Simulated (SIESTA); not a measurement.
Parameter sweep on La5Ge3 (P6_3/mcm, 16 atoms in the cell)

```xyz
16
Lattice="9.0163 0.0000 0.0000 -4.5081 7.8083 0.0000 0.0000 0.0000 6.9633" Properties=species:S:1:pos:R:3 pbc="T T T"
La     4.5081     2.6028     0.0000
La     0.0000     5.2056     0.0000
La     0.0000     5.2056     3.4816
La     4.5081     2.6028     3.4816
La     3.3837     5.8608     5.2224
La     1.1244     1.9476     1.7408
La    -3.3837     5.8608     1.7408
La    -1.1244     1.9476     5.2224
La     2.2488     0.0000     5.2224
La     6.7674     0.0000     1.7408
Ge     1.7661     3.0590     5.2224
Ge     2.7420     4.7493     1.7408
Ge    -1.7661     3.0590     1.7408
Ge    -2.7420     4.7493     5.2224
Ge     5.4841     0.0000     5.2224
Ge     3.5322     0.0000     1.7408
```

Base run A: GGA PBEsol, numerical atomic orbitals DZP, PseudoDojo PBEsol standard norm-conserving potentials (rewritten from UPF to PSML) (SIESTA), self-consistent single point.

Its settings: XC.functional = GGA; XC.authors = PBEsol; potentials = PseudoDojo PBEsol standard; PAO.BasisSize = DZP; PAO.EnergyShift = 0.01 Ry; MeshCutoff = 400 Ry; kgrid.MonkhorstPack = 3 3 4; OccupationFunction = FD; ElectronicTemperature = 100 meV; MaxSCFIterations = 150; SCF.Mixer.Method = Broyden; SCF.Mixer.Weight = 0.1; SCF.Mixer.History = 8; SCF.DM.Tolerance = 1.0E-05.

The starting cell comes from a database of computed structures (which also holds hypothetical and non-ambient phases and stackings), without a prior relaxation at this level. Values carry the incompleteness of an atom-centred basis.

Total energies depend on the potentials, the functional and any Hubbard or dispersion term, so they are compared only between runs that share all of them.

```
run                     change  pressure (GPa)  largest force (eV/Å)  basis size
---  -------------------------  --------------  --------------------  ----------
A                         base           -1.48                 0.114         298
B      PAO.BasisSize: DZP → SZ           -5.04                 0.177         154
C     PAO.BasisSize: DZP → SZP           -0.85                 0.110         214
D      PAO.BasisSize: DZP → DZ           -3.06                 0.153         238
E     PAO.BasisSize: DZP → TZP           -2.17                 0.119         382
F    PAO.BasisSize: DZP → TZDP           -1.97                 0.097         442
```

Run F against A: The pressure goes from -1.48 to -1.97 GPa and the largest force goes from 0.114 to 0.097 eV/Å.

Run E against A: The pressure goes from -1.48 to -2.17 GPa and the largest force goes from 0.114 to 0.119 eV/Å.

Run D against A: The pressure goes from -1.48 to -3.06 GPa and the largest force goes from 0.114 to 0.153 eV/Å.
